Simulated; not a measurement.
Structures of equal composition on the (111)B surface of zinc-blende InP (P plane on top): 2x2 Al adatom at H3; 2x2 Al adatom at T4. The slabs share one bottom face, and each structure is named by its start. These are constructed structures in small cells; real faces may alloy, dewet or reconstruct in larger ones, and not all known structures of the face are among them. Slabs of about 14 Å, Fermi-Dirac smearing of 0.025 eV. Bottom of the slabs: H caps. Relaxed from the named starts with such symmetry as they have, on meshes of like density; energies extrapolated to zero smearing; spin only where a row says so; no spin-orbit coupling, no U. Brackets mark spin-polarised runs, whose order is one that fits the cell. Where a second, spin-polarised start was run, the lower counts.

All values below come from r2SCAN, at the PBE geometry (plane waves to 500 eV, PAW).

Problem. Rank these by energy per 1x1 cell (lowest first), as r2SCAN, at the PBE geometry gives it.

Solution. 2x2 Al adatom at H3 (0.000 eV, gap 0.24 eV on the mesh), 2x2 Al adatom at T4 (0.095 eV, gap 0.83 eV on the mesh)
